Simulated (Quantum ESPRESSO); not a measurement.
Worked example: self-consistent single point of SrF₂ (Fm-3m, 3 atoms in the cell) in Quantum ESPRESSO.

Method of the run: PBE, SSSP 1.1.2 efficiency (PBE) pseudopotentials (plane waves; Quantum ESPRESSO).

The change in words: lattice scaled by 1.015. Reference geometry:
```xyz
3
Lattice="0.0000 2.9103 2.9103 2.9103 0.0000 2.9103 2.9103 2.9103 0.0000" Properties=species:S:1:pos:R:3 pbc="T T T"
Sr     0.0000     0.0000     0.0000
F      4.3655     4.3655     4.3655
F      1.4552     1.4552     1.4552
```

Reference input (self-consistent single point, DFT, PBE, plane waves, SSSP 1.1.2 efficiency (PBE) pseudopotentials): ecutwfc = 40 Ry; ecutrho = 320 Ry; occupations = fixed; potentials = {Sr: Sr_pbe_v1.uspp.F.UPF, F: f_pbe_v1.4.uspp.F.UPF}; K_POINTS = automatic 7 7 7 0 0 0; nbnd = 16; conv_thr = 1e-10 Ry; mixing_beta = 0.7. This run's input differs from it in these lines:

```diff
@@ -9,3 +9,3 @@
  ibrav = 0
- celldm(1) = 7.7777131634
+ celldm(1) = 7.8943801169
  nat = 3
```

Output (repeated stretches shortened):

```
     Self-consistent Calculation

     iteration #  1     ecut=    40.00 Ry     beta= 0.70

     negative rho (up, down):  6.286E-02 0.000E+00

     total energy              =    -167.70726146 Ry
     estimated scf accuracy    <       0.48806882 Ry

     iteration #  2     ecut=    40.00 Ry     beta= 0.70

     negative rho (up, down):  6.369E-02 0.000E+00

     total energy              =    -167.80851542 Ry
     estimated scf accuracy    <       0.60039915 Ry

     iteration #  3     ecut=    40.00 Ry     beta= 0.70

     negative rho (up, down):  6.480E-02 0.000E+00

     total energy              =    -167.92940368 Ry
     estimated scf accuracy    <       0.00312832 Ry

   [... 6 blocks of this kind left out ...]

     iteration # 10     ecut=    40.00 Ry     beta= 0.70

     negative rho (up, down):  6.457E-02 0.000E+00

     total energy              =    -167.93101785 Ry
     estimated scf accuracy    <          1.8E-09 Ry

     iteration # 11     ecut=    40.00 Ry     beta= 0.70

     negative rho (up, down):  6.457E-02 0.000E+00
     End of self-consistent calculation

     highest occupied, lowest unoccupied level (ev):     2.6765    9.3361

!    total energy              =    -167.93101785 Ry
     estimated scf accuracy    <          3.1E-11 Ry

     convergence has been achieved in  11 iterations

     negative rho (up, down):  6.457E-02 0.000E+00

     Forces acting on atoms (cartesian axes, Ry/au):

     atom    1 type  1   force =     0.00000000    0.00000000   -0.00000000
   [... zero for the other atoms too ...]

     Total force =     0.000000     Total SCF correction =     0.000000

     negative rho (up, down):  6.457E-02 0.000E+00
          total   stress  (Ry/bohr**3)                   (kbar)     P=      -19.00
  -0.00012917  -0.00000000   0.00000000          -19.00       -0.00        0.00
  -0.00000000  -0.00012917  -0.00000000           -0.00      -19.00       -0.00
   0.00000000  -0.00000000  -0.00012917            0.00       -0.00      -19.00

   JOB DONE.
```

The run converged in 11 iterations. Against the reference run the free energy goes up by 1.0 meV/atom (too small a change to trust at this cutoff: at a fixed 40 Ry the plane-wave basis changes with the cell, and the rise doesn't match the one that the pressures imply), the pressure goes from 0.92 to -1.90 GPa and the gap on the mesh goes from 6.902 to 6.660 eV.

The starting cell comes from a database of computed structures (which also holds hypothetical and non-ambient phases and stackings), without a prior relaxation at this level. Its lattice was rescaled by a random factor within 2.5 % of one. For this run, on top of that: lattice scaled by 1.015.
